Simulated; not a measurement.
```yaml
crystal:
  lattice:
    - [1.36187, -7.08054, -4.30743]
    - [-1.36189, 7.08054, -4.30743]
    - [6.81287, 2.36085, 4.30745]
  atoms:
    - { symbol: Ir, position: [0.54147, 0.37321, 0.16695] }
    - { symbol: Ir, position: [0.28956, 0.49922, 0.04071] }
    - { symbol: Ru, position: [0.79180, 0.00073, 0.04084] }
    - { symbol: Ru, position: [0.29283, 0.00069, 0.54251] }
    - { symbol: Ru, position: [0.54286, 0.62554, 0.41840] }
    - { symbol: Ru, position: [0.04256, 0.12542, 0.41785] }
    - { symbol: Ru, position: [0.29237, 0.75153, 0.29210] }
    - { symbol: Ru, position: [0.79080, 0.24969, 0.29212] }
    - { symbol: Ru, position: [0.04330, 0.87569, 0.16691] }
    - { symbol: Ru, position: [0.54109, 0.12466, 0.91573] }
    - { symbol: Ru, position: [0.29088, 0.24856, 0.79051] }
    - { symbol: Ru, position: [0.54263, 0.87624, 0.66693] }
    - { symbol: Ru, position: [0.04002, 0.37392, 0.66616] }
    - { symbol: Ru, position: [0.79191, 0.49995, 0.54286] }
    - { symbol: Ru, position: [0.04089, 0.62491, 0.91580] }
    - { symbol: Ru, position: [0.79215, 0.74981, 0.79093] }
    - { symbol: Ru, position: [0.45777, 0.12370, 0.33378] }
    - { symbol: Ru, position: [0.20624, 0.24787, 0.20833] }
    - { symbol: Ir, position: [0.71066, 0.75215, 0.20843] }
    - { symbol: Ru, position: [0.20847, 0.75070, 0.70865] }
    - { symbol: Ru, position: [0.45905, 0.37472, 0.58428] }
    - { symbol: Ru, position: [0.95955, 0.87569, 0.58476] }
    - { symbol: Ir, position: [0.20835, 0.50036, 0.45902] }
    - { symbol: Ru, position: [0.70865, 0.00078, 0.45902] }
    - { symbol: Ru, position: [0.96023, 0.62617, 0.33392] }
    - { symbol: Ru, position: [0.45796, 0.87622, 0.08257] }
    - { symbol: Ru, position: [0.20693, 0.99784, 0.95719] }
    - { symbol: Ru, position: [0.45914, 0.62611, 0.83254] }
    - { symbol: Ru, position: [0.95628, 0.12355, 0.83236] }
    - { symbol: Ru, position: [0.70788, 0.25002, 0.70856] }
    - { symbol: Ru, position: [0.95627, 0.37407, 0.08215] }
    - { symbol: Ru, position: [0.70943, 0.50029, 0.95713] }
```

The numbers are results of PBE (plane waves to 420 eV, PAW), not measurements. Spin–orbit coupling is left out; the runs are not spin-polarised. Its k-point mesh 5×5×5, Fermi–Dirac width 0.05 eV.

Problem. Give the composition and order of this alloy cell, and its volume and bond lengths.

Solution. A 32-atom cell of (Ru,Ir) started in the hexagonal close-packed structure, site fractions Ru 0.875, Ir 0.125, short-range order 0.00 among the nearest mixed sites of the first mixed sublattice (0 is random, a negative value favours unlike neighbours), space group P1 at the end.
```
Quantity                                                                                          Result
---------------------------------------------------------  ---------------------------------------------
volume per atom                                                                                 13.85 Å³
Ru–Ru bonds (within 1.22 times the sum of covalent radii)  2.694 Å on average, from 2.646 to 2.740 (147)
Ir–Ru bonds (within 1.22 times the sum of covalent radii)   2.703 Å on average, from 2.657 to 2.746 (42)
Ir–Ir bonds (within 1.22 times the sum of covalent radii)    2.713 Å on average, from 2.696 to 2.747 (3)
```
